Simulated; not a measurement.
**What ↑↓ start, q = (0, 1/2, 1/2), 4 atoms does to AlNi**

Base system: AlNi in the CsCl type structure (space group Pm-3m, No. 221; a = 2.8930 Å; non-magnetic).

Perturbation: the moments start antiparallel in the pattern ↑↓ in a 4-atom cell (cell doubled with q = (0, 1/2, 1/2) in the reciprocal basis of the base), and the cell is relaxed again.

Computed with PBE (PAW; 420 eV plane waves; scalar-relativistic without spin-orbit coupling). Γ-centred 16×16×16 mesh, Fermi–Dirac width 0.05 eV.

The volume per atom stays 12.11 Å³ and the space group (of the atoms, moments ignored) stays Pm-3m (No. 221) within 0.01 Å. The slight tetragonal strain in the cell below is a numerical residue of relaxing the doubled cell on an uneven 11×8×8 mesh, not an effect of magnetism. The shortest interatomic distance hardly moves (2.506 Å against 2.505 Å in the base) and the energy hardly moves. The band gap stays zero.

Final structure:

```
CELL_PARAMETERS angstrom
      2.89524     0.00000     0.00000
      0.00000     2.89524     0.00000
      0.00000     0.00000     2.88906
ATOMIC_POSITIONS crystal
  Al 0.50000 0.50000 0.00000
  Ni 0.00000 0.00000 0.50000
```

No phonon test of stability was made. Starting moments died away, wholly or in part, for ↑↓ start, q = (0, 1/2, 1/2), 4 atoms and the base; another magnetic solution may exist. The final runs are not spin-polarised.
